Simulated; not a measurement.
**Mo, pressure series**

Start from Mo in the bcc (W type) structure (space group Im-3m, No. 229).

```xyz
1
Lattice="-1.5804 1.5804 1.5804 1.5804 -1.5804 1.5804 1.5804 1.5804 -1.5804" Properties=species:S:1:pos:R:3 pbc="T T T"
Mo     0.0000     0.0000     0.0000
```

Cell and atoms are relaxed at each pressure.

Levels (PAW): PBE (420 eV, spin-orbit coupling left out); r2SCAN (500 eV, no SOC); PBE+SOC (420 eV, spin-orbit coupling included).

Pressures by level, all at the geometries relaxed with PBE:

```
case           PBE    r2SCAN    PBE+SOC
-------  ---------  --------  ---------
base       0.0 GPa  -2.6 GPa    0.1 GPa
−1 GPa    -1.0 GPa  -3.6 GPa   -0.9 GPa
3 GPa      3.0 GPa       [?]    3.1 GPa
15 GPa    15.0 GPa  12.5 GPa   15.1 GPa
30 GPa    30.0 GPa       [?]   30.1 GPa
50 GPa    50.0 GPa       [?]   50.1 GPa
75 GPa    75.0 GPa  72.9 GPa   75.1 GPa
100 GPa  100.0 GPa       [?]  100.1 GPa
```

Task: What belongs in the blanks?

Result: 
- 3 GPa, r2SCAN: 0.5 GPa
- 30 GPa, r2SCAN: 27.5 GPa
- 50 GPa, r2SCAN: 47.7 GPa
- 100 GPa, r2SCAN: 97.9 GPa

The other levels were not relaxed again; they use the same geometry. Differences between runs with and without spin-orbit coupling are approximate. Each relaxation kept the symmetry of its starting cell; stability was not tested. Real Mo stays bcc over this whole pressure range at room temperature.
